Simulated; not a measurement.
Base system: OsSb₂ (space group Pnnm, No. 58; a = 5.9546 Å, b = 6.6881 Å, c = 3.2045 Å). Axes: x, y, z lie along a, b, c of the conventional cell.

Modification: the cell is stretched by 2.34 % along z with no lateral relaxation, atoms relaxed at fixed cell.

Levels (PAW): PBEsol (420 eV, no spin-orbit coupling); r2SCAN (500 eV, no spin-orbit coupling); HSE06 (420 eV, no spin-orbit coupling).

One geometry, relaxed with PBEsol, under each level:

| level | band gap | lowest conduction level above the VBM at special points | pressure |
|---|---|---|---|
| PBEsol | 0.29 eV | T 0.87 eV; R 0.89 eV; Z 0.91 eV; U 1.10 eV | -2.55 GPa |
| r2SCAN | 0.47 eV | T 1.15 eV; R 1.18 eV; Z 1.17 eV; U 1.40 eV | -0.13 GPa |
| HSE06 | 0.78 eV | T 1.70 eV; R 1.72 eV; Z 1.69 eV; Γ 2.35 eV | – |

Single points use the geometry relaxed with PBEsol. Their cutoffs differ, which shifts pressures a little. HSE06 was sampled on its mesh, a few special points and the semilocal edge points, so its gap is an upper bound. Spin-orbit coupling, missing from the scalar runs, can matter with Os and Sb. The cells carry an imposed strain or load. No phonon test of stability was made. The zero or small gap of OsSb2 under uniaxial strain ε_zz = +2.34 % can change with the level of theory.
